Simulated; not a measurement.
```
GaN
1.0
    3.19906     0.00000     0.00000
   -1.59953     2.78719     0.00000
    0.00000     0.00000     5.24320
Ga N
2 2
Direct
  0.33355   0.66710   0.00038
  0.66645   0.33290   0.50038
  0.33388   0.66776   0.37662
  0.66612   0.33224   0.87662
```

No spin polarisation.

Calculations: PBE/PAW, no spin-orbit coupling. Γ-centred 12×12×6 mesh, Fermi–Dirac width 0.05 eV.

Task: Predict the pressure, electron mass and valence-band top at Γ.

Result: 
* **Pressure (mean of the normal stresses, compression positive)**: 1.05 GPa
* **Electron mass**: 0.15 mₑ along z, 0.16 mₑ across (at Γ)
* **Valence-band top at Γ (three highest levels, from the VBM)**: 0.00, -0.03, -0.07 eV

The levels and masses belong to the bands next to the band gap. The cells carry an imposed strain or load. Effective masses come from finite differences of ±0.01 Å⁻¹. Stability against distortions was not tested. The cell was made from GaN in the wurtzite structure (space group P6_3mc, No. 186) by this change: uniaxial strain ε_xx = −0.60 %.
